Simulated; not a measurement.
A self-consistent single point of MnO2 (Cmm2, 6 atoms in the cell) with the unnamed code.

Method: LDA (PW92), default PAW files made with PBE (plane waves; the unnamed code).

```xyz
6
Lattice="4.3780 0.0000 0.0000 0.0000 4.3780 0.0000 0.0000 0.0000 2.8556" Properties=species:S:1:pos:R:3 pbc="T T T"
Mn     0.0000     0.0000     0.0500
Mn     2.1890     2.1890     1.4278
O      1.3353     1.3353     0.0000
O      3.5243     0.8537     1.4278
O      0.8537     3.5243     1.4278
O      3.0427     3.0427     0.0000
```
Moments meant for the start (each program seeds them in its own way; μB, in the order of the atoms Mn Mn O O O O): 3.0 -3.0 0.0 0.0 0.0 0.0.

Reference input (self-consistent single point, DFT, LDA (PW92), plane waves, default PAW files made with PBE): basis.ecutwfc = 420 eV; kpoints.mp_grid.grid = 5 5 8; hamiltonian.xc = lda; hamiltonian.pseudopotentials = {kind: paw} (the program's default PAW files); magnetization.spin_polarized = true; scf.occupations.method = fermi_dirac; scf.occupations.width = 0.01 eV. This run's input differs from it in these lines:

Unnamed-code input:
```diff
@@ -16,3 +16,3 @@
 kpoints:
-  mp_grid: { grid: [5, 5, 8] }
+  mp_grid: { grid: [8, 8, 13] }
 hamiltonian:
@@ -23,3 +23,3 @@
 scf:
-  occupations: { method: fermi_dirac, width: 0.01 }
+  occupations: { method: gaussian, width: 0.2 }
 output:
```

Log, with long lists cut:

```
SCF iter   1: F=—  HF=-9903.274079 eV  |F-HF|=—  |Δ(HF+E_count)|=         —  Δρ=4.91e-2 (↑4.91e-2 ↓4.91e-2)  dr2=2.30e0  dr2_m=4.72e-1  M=0.004 μB ∫|m|=5.119 μB  β_m=0.30  ethr=3.10e-3  ⟨swp⟩=5.1  Hψ=35814  notcnv=0
Mixer restart at iter 1: flushing history
all-band conjugate gradients solve this SCF's bands
preconditioner: auto → Kerker (q_TF=auto, 2.722 Å⁻¹)
spin=Collinear: Kerker preconditioning applied to the charge; magnetization (m = ρ↑ − ρ↓) channel mixes plain (no charge-response kernel on spin).
   [... lines left out ...]
SCF iter  14: F=—  HF=-9903.769833 eV  |F-HF|=—  |Δ(HF+E_count)|=   6.70e-9  Δρ=7.30e-6 (↑7.30e-6 ↓5.83e-6)  dr2=1.05e-7  dr2_m=1.24e-9  M=0.003 μB ∫|m|=5.062 μB  β_m=0.88  ethr=7.55e-11  ⟨swp⟩=1.8  Hψ=13561  notcnv=0  defer=586
SCF iter  15: F=-9903.769833 eV  HF=-9903.769833 eV  |F-HF|=5.32e-9  |Δ(HF+E_count)|=   6.48e-9  Δρ=1.70e-6 (↑1.33e-6 ↓1.70e-6)  dr2=5.61e-9  dr2_m=6.11e-11  M=0.003 μB ∫|m|=5.062 μB  ethr=7.55e-11  ⟨swp⟩=8.1  Hψ=36086  notcnv=0
SCF 1 converged in 15 iterations: F = -9903.769833 eV  dr2 = 5.61e-9
Magnetization: 0.0031 μB (27.0016 up, 26.9984 down)
Absolute magnetization: 5.0725 μB (∫|ρ↑−ρ↓|, with the PAW one-centre terms)
Spin contamination: 2.4076 ħ² per cell (⟨S²⟩ above its minimum at these occupations)
Per-site moments (μB) at R_I (Å): [(2.0284023455869686, 0.7556797831354359), (-2.0546514120270825, 0.7713116619759268), (-0.046277443481984044, 0.7713116619759268), (0.04743911598906243, 0.7556797831354359), (0.047439115989062516, [...]
Free energy (F): -9903.769833 eV
Internal energy: -9903.731242 eV  (E = F + TS)
E sigma→0 (E₀):  -9903.750538 eV
Entropy (-TS):   -0.038591 eV (-6.432 meV/atom)
Fermi energy:    10.836108 eV
--- Forces (eV/Å), atoms counted from 1 ---
  atom   1  Mn     0.00000000     0.00000000    -0.57336092
   [... lines left out ...]
  atom   6  O      0.08816337     0.08816337     0.03410448
--- Stress (GPa, compression-positive) ---
      -10.343744      -0.187141      -0.000000
       -0.187141     -10.343744      -0.000000
       -0.000000      -0.000000     -14.543419
  P = ⅓ Tr σ = -11.7436 GPa (-117.436 kbar)
  The stress holds the Pulay correction. Without it, at fixed plane waves, as pw.x and ABINIT print it: P = -12.9930 GPa
```

The run converged in 15 iterations. Against the reference run the free energy falls by 2.2 meV/atom, the pressure goes from -11.62 to -11.74 GPa and the largest force goes from 0.560 to 0.573 eV/Å.

The starting cell has typed, rounded lattice constants, without a prior relaxation at this level. Its lattice was rescaled by up to half a per cent. One atom was moved a little off its site on purpose. The magnetic order is the one reached from the typed start; others were not searched systematically. With a pressure of about -12 GPa the cell is away from its equilibrium volume at this level. The unnamed code's pressure includes its estimate of the finite-basis (Pulay) stress. Without the estimate this run gives -12.99 GPa.

Cost on one core of a shared machine: roughly 70 s.
